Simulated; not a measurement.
```
Ca3SrTi4O12
1.0
    3.88755     3.88308     0.00024
   -3.91627     3.91240    -0.02757
    0.02757    -0.02759     7.79490
Sr Ca Ti O
1 3 4 12
Direct
  0.99850   0.01078   0.99342
  0.99910   0.03620   0.48550
  0.49924   0.53333   0.98083
  0.50076   0.53744   0.48427
  0.50066   0.01757   0.24697
  0.49974   0.01434   0.74158
  0.99861   0.51596   0.24490
  0.99764   0.51107   0.74066
  0.45024   0.98259   0.00878
  0.56940   0.97728   0.50689
  0.06760   0.49028   0.00923
  0.93224   0.48143   0.50673
  0.21369   0.77297   0.29507
  0.27896   0.70324   0.72617
  0.78238   0.20611   0.23607
  0.71752   0.26540   0.78997
  0.28184   0.26947   0.29364
  0.21745   0.20194   0.72222
  0.71297   0.69936   0.22496
  0.77087   0.75569   0.78521
```

All values below come from PBE (plane waves to 420 eV, PAW). Scalar-relativistic, without spin–orbit coupling; the runs are not spin-polarised; PBE gaps are too small against experiment. Its k-point mesh 4×4×3, Fermi–Dirac width 0.01 eV.

Q: Give the composition and order of this alloy cell, and its volume, bond lengths and gap.

A: A 20-atom cell of (Sr,Ca)TiO3 started in the perovskite structure, site fractions Sr 0.250, Ca 0.750, short-range order -0.33 among the nearest mixed sites (0 is random, a negative value favours unlike neighbours), space group P1 at the end. It was relaxed from one start, and other tilt patterns of the octahedra, which may lie lower, were not tried; the volume, bond lengths and gap hold for this pattern alone.
```
Quantity                                                                                                                                                                                                                              Value
---------------------------------------------------------  --------------------------------------------------------------------------------------------------------------------------------------------------------------------------------
volume per atom                                                                                                                                                                                                                    11.85 Å³
Ca–Ti contacts, not bonds (within 1.22 times radii sum)                                                                                                                                        3.375 Å on average, from 3.253 to 3.546 (24)
O–Ti bonds (within 1.22 times the sum of covalent radii)                                                                                                                                       1.989 Å on average, from 1.864 to 2.133 (24)
Ca–O bonds (within 1.22 times the sum of covalent radii)                                                                                                                                       2.449 Å on average, from 2.377 to 2.531 (18)
O–Sr bonds (within 1.22 times the sum of covalent radii)                                                                                                                                       2.791 Å on average, from 2.474 to 3.143 (12)
check of the structure type                                not passed: over a tenth of the atoms count other neighbours than the ideal type within 1.2 times their shortest bond (scaled by covalent radii), so no mixing enthalpy is given
PBE gap over the mesh and listed points off it                                                                                                                                                                                      2.83 eV
```
